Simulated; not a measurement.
Start of a relaxation of rock-salt TiN (1 1 1) on rock-salt YN (1 1 1) (film strained to the substrate, started from cuts of the bulks and a machine-learned relaxation; slabs N12Y15 and N16Ti16, which can lie off the formulas), prepared with a machine-learned potential:

```yaml
crystal:
  lattice:
    - [6.00867, 0.00000, 0.00098]
    - [3.00433, 5.20366, 0.00000]
    - [1.75654, 2.45496, 24.48974]
  atoms:
    - { symbol: N, position: [0.66050, 0.32802, 0.11049] }
    - { symbol: N, position: [0.32760, 0.99345, 0.11039] }
    - { symbol: N, position: [0.99479, 0.65992, 0.11048] }
    - { symbol: N, position: [0.65396, 0.93687, 0.23013] }
    - { symbol: N, position: [0.32050, 0.60361, 0.23006] }
    - { symbol: N, position: [0.98733, 0.27012, 0.23011] }
    - { symbol: N, position: [0.64439, 0.54866, 0.34856] }
    - { symbol: N, position: [0.31333, 0.21632, 0.34849] }
    - { symbol: N, position: [0.98252, 0.87919, 0.34852] }
    - { symbol: N, position: [0.64420, 0.15575, 0.46784] }
    - { symbol: N, position: [0.30468, 0.83111, 0.46353] }
    - { symbol: N, position: [0.96700, 0.49534, 0.46677] }
    - { symbol: Y, position: [0.66523, 0.01843, 0.06006] }
    - { symbol: Y, position: [0.33041, 0.68472, 0.05904] }
    - { symbol: Y, position: [0.99710, 0.35091, 0.05884] }
    - { symbol: Y, position: [0.65691, 0.62921, 0.17453] }
    - { symbol: Y, position: [0.32287, 0.29741, 0.17462] }
    - { symbol: Y, position: [0.99160, 0.96285, 0.17474] }
    - { symbol: Y, position: [0.65137, 0.24070, 0.29057] }
    - { symbol: Y, position: [0.31712, 0.90882, 0.29072] }
    - { symbol: Y, position: [0.98294, 0.57509, 0.29062] }
    - { symbol: Y, position: [0.64230, 0.85398, 0.40740] }
    - { symbol: Y, position: [0.31091, 0.52044, 0.40510] }
    - { symbol: Y, position: [0.97637, 0.18801, 0.40780] }
    - { symbol: Y, position: [0.61128, 0.47886, 0.52354] }
    - { symbol: Y, position: [0.30194, 0.14235, 0.52415] }
    - { symbol: Y, position: [0.98673, 0.78642, 0.52094] }
    - { symbol: N, position: [0.84590, 0.36359, 0.59643] }
    - { symbol: N, position: [0.31773, 0.39161, 0.58835] }
    - { symbol: N, position: [0.79909, 0.88584, 0.59951] }
    - { symbol: N, position: [0.32486, 0.85468, 0.59309] }
    - { symbol: N, position: [0.48289, 0.99594, 0.69277] }
    - { symbol: N, position: [0.98299, 0.99657, 0.69227] }
    - { symbol: N, position: [0.47930, 0.49601, 0.69269] }
    - { symbol: N, position: [0.98447, 0.49266, 0.69274] }
    - { symbol: N, position: [0.14255, 0.61595, 0.79267] }
    - { symbol: N, position: [0.64266, 0.61582, 0.79239] }
    - { symbol: N, position: [0.14201, 0.11510, 0.79275] }
    - { symbol: N, position: [0.64337, 0.11450, 0.79280] }
    - { symbol: N, position: [0.80300, 0.23416, 0.89420] }
    - { symbol: N, position: [0.30157, 0.23535, 0.89399] }
    - { symbol: N, position: [0.80431, 0.73253, 0.89412] }
    - { symbol: N, position: [0.30427, 0.73433, 0.89469] }
    - { symbol: Ti, position: [0.15385, 0.18617, 0.64245] }
    - { symbol: Ti, position: [0.65009, 0.18966, 0.63969] }
    - { symbol: Ti, position: [0.15750, 0.68283, 0.63984] }
    - { symbol: Ti, position: [0.65167, 0.68473, 0.63916] }
    - { symbol: Ti, position: [0.81338, 0.80602, 0.74087] }
    - { symbol: Ti, position: [0.31242, 0.80613, 0.74145] }
    - { symbol: Ti, position: [0.81159, 0.30623, 0.74145] }
    - { symbol: Ti, position: [0.31269, 0.30558, 0.74207] }
    - { symbol: Ti, position: [0.47292, 0.42675, 0.84119] }
    - { symbol: Ti, position: [0.97264, 0.42616, 0.84114] }
    - { symbol: Ti, position: [0.47289, 0.92512, 0.84113] }
    - { symbol: Ti, position: [0.97381, 0.92529, 0.84124] }
    - { symbol: Ti, position: [0.13209, 0.04842, 0.93835] }
    - { symbol: Ti, position: [0.63165, 0.04583, 0.93587] }
    - { symbol: Ti, position: [0.13634, 0.54845, 0.93819] }
    - { symbol: Ti, position: [0.63642, 0.54460, 0.93853] }
```

Calculation: PBE (plane waves to 420 eV, PAW). No spin–orbit coupling; the runs are not spin-polarised. Its k-point mesh 5×5×1, Fermi–Dirac width 0.05 eV.

Held fixed: cell quantities a, b, gamma; free forces relaxed under 0.04 eV/Å.

Problem. What does it relax into, and how much energy is released?

Solution. The energy falls by 0.676 eV, and the end has space group P1.

```yaml
crystal:
  lattice:
    - [6.00812, 0.00061, 0.08137]
    - [3.00459, 5.20337, -0.03805]
    - [2.08430, 2.08662, 24.36947]
  atoms:
    - { symbol: N, position: [0.66361, 0.32189, 0.11176] }
    - { symbol: N, position: [0.33035, 0.98773, 0.11214] }
    - { symbol: N, position: [0.99791, 0.65370, 0.11162] }
    - { symbol: N, position: [0.63581, 0.94858, 0.23068] }
    - { symbol: N, position: [0.30244, 0.61533, 0.23065] }
    - { symbol: N, position: [0.96935, 0.28166, 0.23064] }
    - { symbol: N, position: [0.60766, 0.57638, 0.34869] }
    - { symbol: N, position: [0.27448, 0.24313, 0.34845] }
    - { symbol: N, position: [0.94114, 0.90988, 0.34821] }
    - { symbol: N, position: [0.58033, 0.20174, 0.46582] }
    - { symbol: N, position: [0.24350, 0.87369, 0.46547] }
    - { symbol: N, position: [0.91459, 0.53911, 0.46557] }
    - { symbol: Y, position: [0.67536, 0.00423, 0.06211] }
    - { symbol: Y, position: [0.34172, 0.67233, 0.06072] }
    - { symbol: Y, position: [0.00915, 0.33684, 0.06057] }
    - { symbol: Y, position: [0.64871, 0.63309, 0.17524] }
    - { symbol: Y, position: [0.31515, 0.30042, 0.17520] }
    - { symbol: Y, position: [0.98275, 0.96687, 0.17517] }
    - { symbol: Y, position: [0.62252, 0.26144, 0.28918] }
    - { symbol: Y, position: [0.28769, 0.92947, 0.28916] }
    - { symbol: Y, position: [0.95532, 0.59676, 0.28915] }
    - { symbol: Y, position: [0.59128, 0.89092, 0.40393] }
    - { symbol: Y, position: [0.26453, 0.55542, 0.40378] }
    - { symbol: Y, position: [0.92713, 0.22851, 0.40387] }
    - { symbol: Y, position: [0.56327, 0.51930, 0.52617] }
    - { symbol: Y, position: [0.23174, 0.18723, 0.52179] }
    - { symbol: Y, position: [0.90223, 0.85555, 0.51255] }
    - { symbol: N, position: [0.87861, 0.32917, 0.59200] }
    - { symbol: N, position: [0.37187, 0.33951, 0.59187] }
    - { symbol: N, position: [0.87421, 0.83175, 0.60130] }
    - { symbol: N, position: [0.38156, 0.83392, 0.59195] }
    - { symbol: N, position: [0.51961, 0.96816, 0.69202] }
    - { symbol: N, position: [0.01942, 0.96868, 0.69204] }
    - { symbol: N, position: [0.51974, 0.46865, 0.69153] }
    - { symbol: N, position: [0.01997, 0.46843, 0.69206] }
    - { symbol: N, position: [0.16244, 0.60205, 0.79237] }
    - { symbol: N, position: [0.66234, 0.60237, 0.79234] }
    - { symbol: N, position: [0.16232, 0.10217, 0.79234] }
    - { symbol: N, position: [0.66250, 0.10197, 0.79237] }
    - { symbol: N, position: [0.80527, 0.23495, 0.89434] }
    - { symbol: N, position: [0.30363, 0.23607, 0.89418] }
    - { symbol: N, position: [0.80526, 0.73476, 0.89401] }
    - { symbol: N, position: [0.30548, 0.73531, 0.89387] }
    - { symbol: Ti, position: [0.19758, 0.15158, 0.64323] }
    - { symbol: Ti, position: [0.70001, 0.15314, 0.63901] }
    - { symbol: Ti, position: [0.20048, 0.65067, 0.63876] }
    - { symbol: Ti, position: [0.69713, 0.65303, 0.63889] }
    - { symbol: Ti, position: [0.84144, 0.78566, 0.74033] }
    - { symbol: Ti, position: [0.34036, 0.78592, 0.74172] }
    - { symbol: Ti, position: [0.84139, 0.28575, 0.74190] }
    - { symbol: Ti, position: [0.34190, 0.28483, 0.74182] }
    - { symbol: Ti, position: [0.48337, 0.41922, 0.84376] }
    - { symbol: Ti, position: [0.98421, 0.41855, 0.84325] }
    - { symbol: Ti, position: [0.48300, 0.91821, 0.84322] }
    - { symbol: Ti, position: [0.98368, 0.91849, 0.84322] }
    - { symbol: Ti, position: [0.12693, 0.05241, 0.94001] }
    - { symbol: Ti, position: [0.62469, 0.05395, 0.93896] }
    - { symbol: Ti, position: [0.12894, 0.55532, 0.93960] }
    - { symbol: Ti, position: [0.62974, 0.55331, 0.93958] }
```
